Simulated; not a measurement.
# Amorphous carbon (C₁₂₈)

The cell was made by melting and quenching with the CHGNet potential and then relaxed with DFT. The hot cell started wider than the set density and was brought back towards it in steps. It is the lowest in DFT energy of 4 quenches. It is a model cell: composition and starting density were chosen by hand, and all elements were melted together. The geometry includes D3(BJ) dispersion.

These are PBE-D3(BJ), scalar-relativistic without spin-orbit coupling (plane waves to 420 eV, PAW) values and carry that method's errors. Geometry, pressure, stress and energy are those of the PBE run. Its sampling: a 2×2×2 Γ-centred mesh; Fermi-Dirac width 0.01 eV; collinear spin, started from moments on atoms (at the end a net moment of 0.2 μB, with unpaired spins of both signs, a broken-symmetry state; no other order was tried). In the spin-polarised cell the level spacing at the Fermi energy can part levels of unlike spin. The levels at the Fermi energy are partly filled. A closed spacing in one fast-quenched cell at PBE doesn't show the material to be a metal.

```json
{
 "number_of_atoms_in_the_cell": "128",
 "Density (volume relaxed, with D3(BJ))": "2.41 g/cm³",
 "volume_per_atom": "8.27 Å³",
 "Pressure on a 2×2×2 Γ-centred mesh": "0.00 GPa",
 "Largest force and stress component on that mesh (the relaxation ran on one k-point at (1/4, 1/4, 1/4))": "0.28 eV/Å and 0.2 GPa",
 "Energy relative to graphite (lowest mix at this level among the phases computed, not always the ambient ones)": "0.693 eV/atom",
 "Level spacing at the Fermi energy on a 2×2×2 Γ-centred mesh (PBE)": "within the smearing (under twice its width)",
 "net_moment": "0.22 μB (unpaired spins of both signs, a broken-symmetry state)"
}
```

Bonds are counted up to C-C 1.80 Å.

| Quantity | Result |
|---|---|
| Mean coordination of C | 3.12 (5 with 2, 102 with 3, 21 with 4) |
| Mean C-C bond | 1.469 Å (spread 0.078 Å, 200 counted) |
| Bond angle at C | mean 116.8°, spread 12.4° |

Its density started from a set value of 3.27 g/cm³. Cooling (nominally 820 K/ps over its main leg) ran many orders faster than in experiment, which tends to leave more defects and strain. Values belong to this one cell and scatter from quench to quench. Volume and shape were free in the relaxation. On a 2×2×2 Γ-centred mesh force components of up to 0.28 eV/Å stay, since the relaxation ran on one k-point at (1/4, 1/4, 1/4).
